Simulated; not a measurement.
The work function (top / bottom face where they differ) in a series of structures.

Cell A: a slab of Al (fcc, Fm-3m) cut along (111), 30 atoms, hexagonal cell of 5.71 Å (28.3 Å²), symmetry P-3m1 within 0.02 Å, 15.6 Å thick under 16 Å of vacuum, in-plane vectors held at the crystal's; planes from bottom to top: O | Al4 × 7 | O; added, foreign or displaced atoms, above the top plane and below the bottom plane: two times O bound to 3 Al at 1.86 Å; spin state with PBE: run without spin, k-point mesh 9×9×1.
```
CELL_PARAMETERS angstrom
      5.71423     0.00000     0.00000
      2.85711     4.94866     0.00000
      0.00000     0.00000    31.48580
ATOMIC_POSITIONS crystal
  Al 0.00491 0.00491 0.27647
  Al 0.16667 0.16667 0.35301
  Al 0.83289 0.33356 0.42568
  Al 0.00000 0.00000 0.50000
  Al 0.16667 0.16667 0.57385
  Al 0.83550 0.33225 0.64742
  Al 0.99509 0.99509 0.72353
  Al 0.00491 0.49017 0.27647
  Al 0.16450 0.66775 0.35258
  Al 0.83333 0.83333 0.42615
  Al 0.00000 0.50000 0.50000
  Al 0.16711 0.66644 0.57432
  Al 0.83333 0.83333 0.64699
  Al 0.99509 0.50983 0.72353
  Al 0.49017 0.00491 0.27647
  Al 0.66775 0.16450 0.35258
  Al 0.33356 0.33356 0.42568
  Al 0.50000 0.00000 0.50000
  Al 0.66644 0.16711 0.57432
  Al 0.33225 0.33225 0.64742
  Al 0.50983 0.99509 0.72353
  Al 0.50000 0.50000 0.28206
  Al 0.66775 0.66775 0.35258
  Al 0.33356 0.83289 0.42568
  Al 0.50000 0.50000 0.50000
  Al 0.66644 0.66644 0.57432
  Al 0.33225 0.83550 0.64742
  Al 0.50000 0.50000 0.71794
  O  0.16667 0.16667 0.74799
  O  0.83333 0.83333 0.25201
```

Cell B: a slab of Al (fcc, Fm-3m) cut along (111), 16 atoms, oblique cell of 5.71 × 2.86 Å (14.1 Å²), symmetry P2/m within 0.02 Å, 15.5 Å thick under 16 Å of vacuum, in-plane vectors held at the crystal's; planes from bottom to top: O | Al2 × 7 | O; added, foreign or displaced atoms, above the top plane and below the bottom plane: two times O bound to 3 Al at 1.84–1.85 Å; spin state with PBE: run without spin, k-point mesh 9×18×1.
```
CELL_PARAMETERS angstrom
      5.71423     0.00000     0.00000
      1.42856     2.47433     0.00000
      0.00000     0.00000    31.48580
ATOMIC_POSITIONS crystal
  Al 0.03318 0.96682 0.27375
  Al 0.16006 0.33994 0.35249
  Al 0.83480 0.66520 0.42602
  Al 0.00000 0.00000 0.50000
  Al 0.16520 0.33480 0.57398
  Al 0.83994 0.66006 0.64751
  Al 0.96682 0.03318 0.72625
  Al 0.50554 0.99446 0.28071
  Al 0.66428 0.33572 0.35280
  Al 0.33485 0.66515 0.42562
  Al 0.50000 0.00000 0.50000
  Al 0.66515 0.33485 0.57438
  Al 0.33572 0.66428 0.64720
  Al 0.49446 0.00554 0.71929
  O  0.16295 0.33705 0.74668
  O  0.83705 0.66295 0.25332
```

Cell C: a slab of Al (fcc, Fm-3m) cut along (111), 9 atoms, hexagonal cell of 2.86 Å (7.1 Å²), symmetry P-3m1 within 0.02 Å, 15.4 Å thick under 16 Å of vacuum, in-plane vectors held at the crystal's; planes from bottom to top: O | Al × 7 | O; added, foreign or displaced atoms, above the top plane and below the bottom plane: two times O bound to 3 Al at 1.80 Å; spin state with PBE: run without spin, k-point mesh 18×18×1.
```
Al7O2
1.0
    2.85711     0.00000     0.00000
    1.42856     2.47433     0.00000
    0.00000     0.00000    31.48580
Al O
7 2
Direct
  0.00000   0.00000   0.27775
  0.33333   0.33333   0.35316
  0.66667   0.66667   0.42588
  0.00000   0.00000   0.50000
  0.33333   0.33333   0.57412
  0.66667   0.66667   0.64684
  0.00000   0.00000   0.72225
  0.33333   0.33333   0.74530
  0.66667   0.66667   0.25470
```

All numbers come from an electronic-structure code, plane waves with PAW, its PAW set soft_1, cutoff 420 eV, 500 eV for r2SCAN. The structures are at rest with PBE, within the held lattices; other levels are single points on them. Neutral cells; Fermi-Dirac smearing of at most 0.10 eV in the solids, energies taken to zero width. The lattices are those relaxed with PBE, so at other levels the solids can be strained, which adds to the spread. Larger cells are relaxed from a start prepared with the learned potential CHGNet till forces fall under 0.03 eV/Å, which some starts already meet. Cells are local rest points, mostly with their start's symmetry. No correction for cell size. A dispersion term ran beside these levels; it doesn't touch the electrons. Vacuum level less Fermi level; the slabs are metallic.

### Question
Predict the work function (top / bottom face where they differ) (eV) of each cell with PBE.

### Answer
| system | PBE |
|---|---|
| A | 4.02 |
| B | 4.15 |
| C | 4.92 |

With PBE the top face's value is lowest for A and highest for C.

### Question
And at the other levels?

### Answer
```tsv
system	r2SCAN
A	4.05
B	4.19
C	5.04
```

With r2SCAN the top face's value is lowest for A and highest for C.
